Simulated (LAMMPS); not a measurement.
Fault surfaces of Ni (fcc) on several planes, rigid shifts with relaxation along the normal.

Model: classical force field (static), pair style adp, file Ni.adp; code LAMMPS.

```json
[
 {"plane": "(001)", "largest on the first line": "1310 mJ/m²", "largest on the surface": "1920 mJ/m²", "first line along": "[1-10]"},
 {"plane": "(110)", "largest on the first line": "2100 mJ/m²", "largest on the surface": "2660 mJ/m²", "first line along": "[001]"},
 {"plane": "(111)", "largest on the first line": "987 mJ/m²", "largest on the surface": "1670 mJ/m²", "first line along": "[1-10]"}
]
```
